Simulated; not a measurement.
Monolayer 1T PtSe2 under +4 % biaxial strain

All values below come from PBE (plane waves to 420 eV, PAW).

Model: 3-atom slab, 12x12x1 mesh, Fermi-Dirac 0.025 eV, dipole correction, all atoms relaxed; symmetry of the start imposed; no spin, no spin-orbit, no U.

* **gap of the slab on its k-mesh**: 1.09 eV
* **highest filled level below the top vacuum level**: 5.63 eV
* **energy released by relaxation**: 0.063 eV
* **cost**: roughly 40 core-seconds
